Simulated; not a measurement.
Brucite Mg(OH)₂ (model structure): properties by level of theory

```tsv
level (code)	equilibrium lattice constant a (Å)	c axis length (Å)
PBE	3.191	4.832
PBEsol	3.151	4.580
r²SCAN-D4	3.135	4.632
PBE0-D4	3.129	4.640
```

Caveats: a distance lies near a switch of the dispersion term, which can move the cell (r²SCAN-D4, PBE0-D4). The program's density-functional and Hartree–Fock values are scalar-relativistic unless marked +SOC, with PAW data made under PBE.

A model structure was made by putting elements into a prototype or built by hand; here it ended with the formula and space group of a phase in our tables.

The program is an electronic-structure code.
